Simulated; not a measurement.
The reference is Mg2Ge in the anti-fluorite structure (space group Fm-3m, No. 225; a = 6.4212 Å). Axes: x, y, z lie along the cube axes.

Level of theory: PBE, PAW, 420 eV (spin-orbit coupling left out).

The change: an isotropic linear strain of −2.00 %, atoms relaxed at fixed cell.

**Question.** Predict the stress tensor and what it implies for the stiffness.

**Answer.** Stress of the strained cell less that of the base (GPa, compression positive):
```
   3.41    0.00    0.00
   0.00    3.41    0.00
   0.00    0.00    3.41
```

Then B = −ΔP/(ΔV/V₀) with ΔV/V₀ = -0.0588 gives secant stiffness values (nonlinear terms included at this strain): B ≈ 58 GPa.

As a check, the harmonic strain energy −½ V₀ Δσ:ε is 14 meV/atom; the computed energy rise is 13 meV/atom.

Whether these cells are dynamically stable was not tested.
